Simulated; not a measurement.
Registries of In-slab on MoSe2 (MoSe2 trigonal-prismatic (1H); layers strained to one cell); energies are over the lowest registry tried, which need not be among these:

A. parallel, no shift, started at 2.9 Å; facing In over the empty hollow of MoSe2, second In layer over Mo
B. antiparallel, shifted by (1/3,2/3), started at 2.9 Å; facing In over Mo, second In layer over the empty hollow
C. antiparallel, no shift, started at 2.9 Å; facing In over the empty hollow of MoSe2, second In layer over Se

Values marked by level come from PBE+D3(BJ) (plane waves to 420 eV, PAW); PBE (plane waves to 420 eV, PAW); r2SCAN (plane waves to 500 eV, PAW). Geometries and values that name no level are of the first. Scalar-relativistic, without spin–orbit coupling; the runs are not spin-polarised. A dipole correction is on.

Question: Order them by energy over the lowest registry, lowest first.

Answer: C (0.0 meV/Å²), A (2.7 meV/Å²), B (3.7 meV/Å²)
